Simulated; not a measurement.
Start of a relaxation of TaSe2 on TaSe2 on TaSe2 (TaSe2 trigonal-prismatic (1H); facing atoms over hollows or bridges):

```
CELL_PARAMETERS angstrom
      3.43743     0.00000     0.00000
     -1.71871     2.97690     0.00000
      0.00000     0.00000    34.28000
ATOMIC_POSITIONS crystal
  Se 0.66667 0.33333 0.26254
  Ta 0.33333 0.66667 0.31155
  Se 0.66667 0.33333 0.36056
  Se 0.00000 0.00000 0.45099
  Ta 0.66667 0.33333 0.50000
  Se 0.00000 0.00000 0.54901
  Se 0.33333 0.66667 0.63944
  Ta 0.00000 0.00000 0.68845
  Se 0.33333 0.66667 0.73746
```

The numbers are results of PBE+D3(BJ) (plane waves to 420 eV, PAW), not measurements. No spin–orbit coupling; the runs are not spin-polarised. Its k-point mesh 15×15×1, Fermi–Dirac width 0.05 eV. A dipole correction is on.

Held fixed: the whole cell; free forces relaxed under 0.012 eV/Å.

**Question.** What does it relax into, and how much energy is released?

**Answer.** The energy falls by 0.018 eV, and the end has space group P3m1, which the start had and the run cannot lower; the largest move of an atom within the cell is 0.187 Å (Ta2).

```
CELL_PARAMETERS angstrom
      3.43743     0.00000     0.00000
     -1.71871     2.97690     0.00000
      0.00000     0.00000    34.28000
ATOMIC_POSITIONS crystal
  Se 0.66667 0.33333 0.26777
  Ta 0.33333 0.66667 0.31700
  Se 0.66667 0.33333 0.36576
  Se 0.00000 0.00000 0.45111
  Ta 0.66667 0.33333 0.50006
  Se 0.00000 0.00000 0.54886
  Se 0.33333 0.66667 0.63425
  Ta 0.00000 0.00000 0.68304
  Se 0.33333 0.66667 0.73215
```
